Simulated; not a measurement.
# TlBr: energy against strain

TlBr (CsCl type, Pm-3m, 33.294 Å³/atom at rest, cube axes along x, y and z) under a strain ε along a cube axis (axis z), the other axes held. PBE in a plane-wave DFT program (PAW, default set), 420 eV, 8×8×8 Γ-centred mesh, Fermi-Dirac smearing 0.05 eV; ions are relaxed within the symmetry of each cell.

Here s stands for strain and y for E less E0.

```csv
strain (%),E less E0 (meV/atom)
-1.50,0.83
-1.00,0.36
-0.50,0.08
0.00,0.00
0.50,0.10
1.00,0.38
1.50,0.84
3.00,?
```

Problem. Using a parabola, estimate the missing y at s = 3.00 from the other rows, showing the fit.

Solution. Least squares gives y = -0.002 + 0.0064·s + 0.3719·s². Residuals (row less fit): 0.005, -0.004, -0.008, 0.002, 0.006, 0.004, -0.004; standard error 0.006 (degrees of freedom: 4). Twice the quadratic coefficient over the volume, 2 × 0.3719 meV × 10⁴ × 0.1602 / 33.294 Å³, is the elastic constant C11 = 36 ± 0.3 GPa. At the withheld row, y = -0.002 + 0.0064 × 3.0 + 0.3719 × 3.0² = 3.364 meV/atom. The calculation gives 3.24 meV/atom, 0.124 meV/atom below the prediction (3.8 % of the range of y in the table). The row lies outside the fitted rows, so this is an extrapolation. From the scatter of the fitted rows alone, a prediction at this place has a standard error of 0.025 meV/atom, so the miss is 5.0 times that.

One order more, fitted to all 13 runs of the series, follows each within 0.01, so the miss is the next term of a smooth law. Both ions sit on inversion centres, so symmetry holds them in place at every strain; a polar shift of Tl against Br wasn't tried. Rows are the converged runs of the series near zero and its far end; series whose fitted rows scatter by over a few per cent of the range, as at a crossing or softening among them, aren't shown in this form. Most that stay on the fit to the last digits aren't either.
